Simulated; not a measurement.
Step 9 of a relaxation of a melt-quenched model of amorphous In$_{24}$O$_{37}$Na$_{2}$. It is a model cell: composition and starting density were chosen by hand, and all elements were melted together.

```xyz
63
Lattice="9.7195 0.0443 0.1182 0.0443 9.9127 0.1355 0.1182 0.1355 9.2652" Properties=species:S:1:pos:R:3 pbc="T T T"
In     1.7244     2.9880     4.0469
In     4.7455     0.5774    -0.0189
In     8.3788     1.7102     3.4263
In     1.0737     8.4410     0.9571
In     3.7262     7.1113     8.6451
In     6.3249     2.7693     6.3760
In     7.4251     7.4046     9.3245
In     7.5799     7.9925     3.4040
In     1.1246     5.2366     9.2641
In     1.0836     2.1557     0.9341
In     2.4025     5.8029     2.9121
In     4.9359     1.5205     3.5815
In     4.3385     8.9636     5.8720
In     6.8344     6.2146     6.3395
In     4.1947     3.8486     0.1902
In     2.0382     0.8565     7.3143
In     1.3049     9.3828     4.1054
In     8.2941     0.6237     9.2303
In     9.5128     3.1376     6.6636
In     7.6196     3.9551     9.3804
In     5.7703     4.8880     3.4352
In     3.4226     5.2293     5.9566
In     7.4750     9.4870     6.4196
In     4.5179     8.2725     2.5845
O      3.8779     9.8201     7.7337
O      8.5791     9.6199     4.3798
O      8.3782     2.0891     1.3189
O      1.4555     7.1983     8.7211
O      2.9974     4.8108     7.9596
O      3.0949     2.0004     0.2816
O      4.2350     6.4246     3.7497
O      5.3967     4.6283     5.6699
O      0.9389     1.2384     2.8740
O      8.5663     5.5782     0.6492
O      3.4342     7.2298     6.5498
O      1.1946     7.6274     2.9237
O      6.2329     8.1625     5.2381
O      3.2309     5.6191     1.0366
O      0.7883     0.5017     9.0042
O      3.3371     8.5859     0.8859
O      7.7554     4.2847     7.1330
O      8.6382     8.6432     1.3600
O      0.2583     3.4332     8.5884
O      1.8229     2.5446     6.1608
O      5.6177     0.8988     5.6066
O      6.6787     9.4902     8.6265
O      6.2566     7.2849     1.9679
O      5.5247     0.3054     1.9777
O      1.3970     9.3609     6.1068
O      6.6455     2.7938     4.0068
O      5.8486     2.6540     8.4990
O      3.7346     3.2053     3.5430
O      1.7083     5.1028     4.7705
O      9.3506     3.1768     4.5670
O      8.2640     7.6132     7.2149
O      5.8762     4.1390     1.4721
O      8.2593     1.4030     7.0920
O      5.7844     6.4458     8.2735
O      3.5449     9.6112     4.0150
O      1.1638     4.0794     1.9783
O      7.5235     6.0065     4.2422
Na     9.0305     4.9611     3.0777
Na     0.7902     7.3211     6.6167
```

All values below come from PBE, scalar-relativistic without spin-orbit coupling (plane waves to 420 eV, PAW). Sampling: the zone centre alone; Fermi-Dirac width 0.02 eV; no spin polarisation.

### Question
Give the forces on the atoms.

### Answer

```csv
atom,Fx,Fy,Fz
In1,0.01,0.01,-0.01
In2,0.03,-0.07,0.03
In3,0.00,-0.04,0.02
In4,0.00,-0.01,-0.02
In5,0.01,0.04,0.03
In6,0.06,0.05,-0.03
In7,0.00,0.01,-0.03
In8,0.26,-0.03,-0.17
In9,-0.01,0.04,0.02
In10,-0.06,-0.04,0.01
In11,0.03,0.00,0.02
In12,-0.03,0.03,-0.03
In13,-0.05,-0.02,0.03
In14,0.05,-0.07,0.03
In15,0.04,0.05,0.04
In16,0.01,-0.01,-0.03
In17,0.01,0.03,0.12
In18,-0.03,-0.02,-0.04
In19,-0.04,-0.02,-0.01
In20,0.01,0.02,-0.03
In21,-0.02,0.01,-0.01
In22,0.02,-0.03,-0.07
In23,0.15,0.07,0.09
In24,-0.09,0.03,-0.05
O25,-0.01,0.05,-0.03
O26,0.00,0.01,-0.03
O27,0.00,0.00,0.01
O28,0.01,0.02,0.04
O29,0.02,-0.01,0.00
O30,0.08,0.01,0.02
O31,-0.04,-0.02,-0.01
O32,-0.04,0.00,0.02
O33,0.02,-0.03,0.01
O34,0.02,0.01,0.01
O35,-0.01,0.04,-0.01
O36,0.00,0.00,0.01
O37,-0.20,0.02,0.17
O38,0.00,-0.01,0.03
O39,0.01,0.01,0.02
O40,0.00,-0.01,0.01
O41,0.03,0.00,0.02
O42,0.03,0.01,-0.04
O43,0.01,0.00,0.01
O44,0.01,-0.04,0.04
O45,0.04,0.05,0.03
O46,0.02,0.01,0.01
O47,0.01,-0.03,-0.02
O48,-0.01,0.00,0.02
O49,-0.15,-0.02,-0.16
O50,-0.02,-0.02,0.00
O51,-0.07,-0.01,0.02
O52,-0.03,-0.01,-0.01
O53,0.02,0.02,-0.01
O54,0.04,0.01,-0.02
O55,-0.05,0.00,0.00
O56,-0.03,-0.01,-0.01
O57,-0.02,-0.02,0.01
O58,-0.04,0.00,0.00
O59,-0.01,-0.02,0.00
O60,0.02,0.01,0.00
O61,0.00,0.02,0.00
Na62,-0.02,-0.01,0.02
Na63,-0.02,-0.07,-0.06
```
(forces in eV/Å)
